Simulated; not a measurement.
Input:

```yaml
crystal:
  lattice:
    - [0.00000, 1.91577, 1.91577]
    - [1.91577, 0.00000, 1.91577]
    - [1.91577, 1.91577, 0.00000]
  atoms:
    - { symbol: Pt, position: [0.00000, 0.00000, 0.00000] }
```

No spin polarisation.

Computed with an electronic-structure code, r2SCAN, PAW, cutoff 500 eV, no SOC, earlier PAW set. k-mesh 29×29×29 (Γ-centred); smearing 0.1 eV (Fermi–Dirac).

**Question.** What pressure does the calculation give?

**Answer.** 28.8 GPa.

The cells carry an imposed strain or load. Whether these cells are dynamically stable was not tested. All final runs are without spin polarisation. The cell was made from Pt in the fcc (Cu type) structure (space group Fm-3m, No. 225) by this change: isotropic strain −2.79 %.
